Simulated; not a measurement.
System: interstitial O in rock-salt CaO (charge state -2). The step: several atoms move together, O the farthest; the atom moves 2.42 Å along (0.00, 0.00, -0.50) of the unit cell; the moving atom starts with neighbours 4 Ca at 2.08; 4 O at 2.55 Å and ends with 4 Ca at 2.08; 4 O at 2.55 Å. DFT values are from the program (plane-wave PAW, 420 eV unless said) in a cell of 64 host sites, spin-restricted, static, with no finite-size correction. The charge state is imposed; whether it is stable for some Fermi level was not computed. Sites that were not tried may lie lower. For the PBE band: the saddle point's order was not checked, and it lies on a symmetry element of the cell, where a band can be held.

```
Level                                                              Forward barrier (eV)  Cost of the band or of the saddle's single point
-----------------------------------------------------------------  --------------------  ------------------------------------------------
CHGNet universal potential (has no charge state), its own band                     0.52                                                 -
PBE, the Γ point alone, band relaxed                                               1.16                           roughly 10 core-minutes
PBE, a 2×2×2 k-point mesh shifted by half a step, same geometries                  1.24                       very roughly 3 core-minutes
r2SCAN at 500 eV, the Γ point alone, same geometries                                [?]                           roughly 70 core-seconds
```

Problem. Fill in the missing entries.

Solution. 
- r2SCAN at 500 eV, the Γ point alone, same geometries, Forward barrier (eV): 1.20

The program is a quantum-chemistry and plane-wave code.
